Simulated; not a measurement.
Worked example: relaxation of cell and atoms of BaF2 (Fm-3m, 3 atoms in the cell).

Level of theory: PBE (plane waves, PAW).

```xyz
3
Lattice="0.0000 3.1000 3.1000 3.1000 0.0000 3.1000 3.1000 3.1000 0.0000" Properties=species:S:1:pos:R:3 pbc="T T T"
Ba     0.0000     0.0000     0.0000
F      1.5500     1.5500     1.5500
F      4.6500     4.6500     4.6500
```

Reference input (self-consistent single point, DFT, PBE, plane waves, default PAW files): kpoints.mp_grid.grid = 6 6 6; hamiltonian.xc = pbe; hamiltonian.pseudopotentials = {kind: paw} (the program's default PAW files); scf.occupations.method = fermi_dirac; scf.occupations.width = 0.01 eV. This run's input differs from it in these lines:

```diff
@@ -16,2 +16,4 @@
   occupations: { method: fermi_dirac, width: 0.01 eV }
+relax:
+  cell: {}
 output:
```

Log, with long lists cut:

```
   [... SCF lines of the steps left out ...]
relax step   1: F+E_penalty+E_count = -7572.40432596 eV  Δ(F+E_penalty+E_count) = +0.000e0 eV  max|allowed force component| = 6.939e-18 eV/Å  Δτ_max = 0.0000 Å  P = +1.274 GPa  Ω = 59.582 Å³  (7 SCF iters, dr2 threshold 1.00e-7 eV, accepted)
relax step   2: F+E_penalty+E_count = -7572.39550277 eV  Δ(F+E_penalty+E_count) = +8.823e-3 eV  max|allowed force component| = 2.544e-17 eV/Å  Δτ_max = 0.0000 Å  P = -1.451 GPa  Ω = 62.325 Å³  energy of the carried Pulay correction = -6.538e-3 eV  [...]
   [... lines left out ...]
relax step   5: F+E_penalty+E_count = -7572.40932527 eV  Δ(F+E_penalty+E_count) = +1.800e-4 eV  max|allowed force component| = 5.474e-17 eV/Å  Δτ_max = 0.0000 Å  P = +0.008 GPa  Ω = 60.918 Å³  energy of the carried Pulay correction = -2.051e-4 eV  [...]
relax step   6: F+E_penalty+E_count = -7572.40943016 eV  Δ(F+E_penalty+E_count) = -1.049e-4 eV  max|allowed force component| = 6.553e-17 eV/Å  Δτ_max = 0.0000 Å  P = +0.011 GPa  Ω = 60.918 Å³  stress off target by 1.11e-2 GPa  SCF on the basis [...]
basis re-selected at this cell: Δ(F+E_penalty+E_count) = -1.049e-4 eV, ΔP = +0.003 GPa vs the last step
the relaxation is at rest under the 48 symmetry operations that the run kept from its start: a minimum is not shown …
Stability not checked: this state was not tested for a lower state beside it, because too few of the mixer's solves of this state at the end of the SCF gave a …
Free energy (F): -7572.409430 eV
Internal energy: -7572.409430 eV  (E = F + TS)
   [... lines left out ...]
Fermi energy:    6.299868 eV
  cell:  # Å, volume = 60.9181 Å³
   [... lines left out ...]
    - [3.1230007117635643, -2.388455640419809e-35, 3.1230007117635643]
    - [3.1230007117635643, 3.1230007117635643, -1.9107645123358464e-34]
  atoms:
    - { symbol: Ba, position: [-1.627659417955792e-34, 1.6563768713436224e-34, 1.5254630345380665e-34] }
    - { symbol: F, position: [0.24999999999999997, 0.24999999999999997, 0.24999999999999997] }
    - { symbol: F, position: [0.75, 0.75, 0.75] }
```

The run converged. 

Summary of the result:
| Item | Value |
|---|---|
| Free energy E − TS (on the zero of these files) | -7572.4094 eV |
| Top of the valence band (on the code's own zero) | 2.91 eV |
| Gap on the k-point mesh | 6.75 eV |
| Pressure | 0.01 GPa |
| Final cell | a = 4.4166 Å, b = 4.4166 Å, c = 4.4166 Å, α = 60.00°, β = 60.00°, γ = 60.00° |
| Final volume per atom | 20.31 Å³ |
| Relaxation steps | 6 |

The starting cell has typed, rounded lattice constants, without a prior relaxation at this level. The relaxation keeps the symmetry of its start, so its end need not be a minimum. The program's pressure includes its estimate of the finite-basis (Pulay) stress.

Keys are those of the program.
